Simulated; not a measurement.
TiAl (P4/mmm): the defect F interstitial

These are PBE, PAW (plane waves to 420 eV) values and carry that method's errors. Details: 36-site cell; 4×4×5 shifted k-points; start: void with 4Al2Ti nearest; no Hubbard U; energies good to tenths of an eV; the relaxed cell has the symmetry Pmm2, with F off the centre of the void; relaxed from one start, so a lower configuration may exist.

Neighbours after relaxation, in Å: of the F atom: Al 1.84, Al 1.84, Ti 2.31, Ti 2.31.

The name describes the start; the neighbours show where the added atom ended.

```json
[
 {"charge": "0", "moment (μB)": "not spin-polarised", "largest move off a lattice site (Å)": "0.35"}
]
```
